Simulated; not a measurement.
Effect of uniaxial strain ε_zz = −0.50 % on PtSe2

Base system: PtSe$_{2}$ in the CdI2 type structure (space group P-3m1, No. 164; a = 3.739 Å, c = 4.635 Å; layered; relaxed with 0.1 eV smearing). Axes: x lies along a and z along c of the hexagonal cell.

Now apply this change: uniaxial strain ε_zz = −0.50 %, all other strain components held at zero, atoms relaxed at fixed cell.

All numbers come from PBEsol-D3(BJ) (plane waves to 420 eV, PAW, spin-orbit coupling left out). k-mesh 18×18×13 (Γ-centred); smearing 0.1 eV (Fermi–Dirac).

The volume per atom decreases by 0.09 Å³ (18.70 Å³ → 18.61 Å³) and the space group stays P-3m1 (No. 164). The shortest interatomic distance stays essentially unchanged (2.500 Å against 2.498 Å) and the energy hardly moves. The band gap remains zero and the stress (xx, yy, zz, yz, xz, xy; compression positive) amounts to (0.3, 0.3, 0.5, 0.0, 0.0, 0.0) GPa.

Final structure:

```yaml
crystal:
  lattice:
    - [3.73853, 0.00000, 0.00000]
    - [-1.86927, 3.23766, 0.00000]
    - [0.00000, 0.00000, 4.61187]
  atoms:
    - { symbol: Pt, position: [0.00000, 0.00000, 0.00000] }
    - { symbol: Se, position: [0.33333, 0.66667, 0.27284] }
    - { symbol: Se, position: [0.66667, 0.33333, 0.72716] }
```

Stability against distortions was not tested. The final runs are not spin-polarised.

The program is a first-principles code.
